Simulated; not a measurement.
**I4/mmm Be12Mo, pressure series**

Consider Be12Mo (space group I4/mmm, No. 139; a = 7.182 Å, c = 4.183 Å; the ThMn12 structure type).

Cell and atoms are relaxed at each pressure.

Computed with PBEsol (PAW, no spin-orbit coupling).

Notes on the quantities. enthalpy: H = E + PV relative to the base's energy.

```tsv
case	density	enthalpy
base	3.14 g/cm³	–
pressure −2 GPa	3.10 g/cm³	-0.10 eV/atom
pressure −1 GPa	3.12 g/cm³	-0.05 eV/atom
pressure 0.3 GPa	3.15 g/cm³	+0.02 eV/atom
pressure 0.7 GPa	3.16 g/cm³	+0.04 eV/atom
pressure 1.5 GPa	3.17 g/cm³	+0.08 eV/atom
pressure 3 GPa	3.21 g/cm³	+0.15 eV/atom
pressure 5 GPa	3.25 g/cm³	+0.25 eV/atom
pressure 7.5 GPa	3.30 g/cm³	+0.38 eV/atom
pressure 10 GPa	3.34 g/cm³	+0.50 eV/atom
```

Load acts through the strain it causes; cell and atoms are relaxed under it. No phonon test of stability was made. No other phases were tried under pressure. All final runs are without spin polarisation.
